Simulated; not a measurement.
A calculation on LiGaO2 (R-3m, No. 166, 4 atoms in the cell; start mp-8002; a measured phase of this formula has another space group) returned lattice constant a 2.901 Å, lattice parameter c 14.334 Å, equilibrium volume per atom 8.71 Å³/atom.

Which level of theory produced these numbers?
A) PBE-D4
B) PBE
C) PBE-D3(BJ)
D) r²SCAN+rVV10

D, r²SCAN+rVV10

The others give: PBE-D3(BJ) 2.921 Å, 14.377 Å, 8.86 Å³/atom; PBE-D4 2.924 Å, 14.391 Å, 8.88 Å³/atom; PBE 2.947 Å, 14.623 Å, 9.16 Å³/atom.

Unless a cell is named, each level is at its own relaxed cell (PBE 9.16, PBE-D3(BJ) 8.86, PBE-D4 8.88, r²SCAN+rVV10 8.71 Å³/atom).

Caveats: the relaxation could not lower the start's symmetry, so the cell can be a saddle point above a distorted one (PBE-D3(BJ), PBE-D4, PBE, r²SCAN+rVV10). The program's density-functional and Hartree–Fock values are scalar-relativistic unless marked +SOC, with PAW data made under PBE.

A start named mp-… is a Materials Project structure, which need not be a measured phase.
